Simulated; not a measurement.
The parent structure is BeS in the zinc blende structure (space group F-43m, No. 216; a = 4.8760 Å). Axes: x, y, z lie along the cube axes.

It is then changed as follows: a pure shear with ε_xy = ε_yx = -0.0057, atoms relaxed at fixed cell.

Levels (PAW): PBE (420 eV, no spin-orbit coupling); r2SCAN (500 eV, scalar-relativistic without spin-orbit coupling); HSE06 (420 eV, spin-orbit coupling left out); PBE+SOC (420 eV, spin-orbit coupling included).

One geometry, relaxed with PBE, under each level:

The valence-band top lists the three highest levels at Γ (Kramers pairs under SOC), from the VBM.

```tsv
level	band gap	lowest conduction level above the VBM at special points	valence-band top at Γ	pressure
PBE	3.10 eV	X 3.10 eV; T 3.10 eV; Σ₀ 4.28 eV; F₂ 4.28 eV	0.00, -0.04, -0.08 eV	0.01 GPa
r2SCAN	3.55 eV	X 3.55 eV; T 3.56 eV; Σ₀ 4.76 eV; F₂ 4.76 eV	–	-0.43 GPa
HSE06	4.05 eV	X 4.05 eV; T 4.05 eV; Σ₀ 5.31 eV; Γ 6.75 eV	–	–
PBE+SOC	3.08 eV	X 3.08 eV; T 3.08 eV; Σ₀ 4.26 eV; F₂ 4.26 eV	0.00, -0.05, -0.14 eV	0.01 GPa
```

Single points use the geometry relaxed with PBE. Their cutoffs differ, which shifts pressures a little. HSE06 gaps are upper bounds (no full band path). The spin-orbit shifts are approximate. The cells carry an imposed strain or load. Stability against distortions was not tested. Labels are those of the standard path for the cell's own space group.
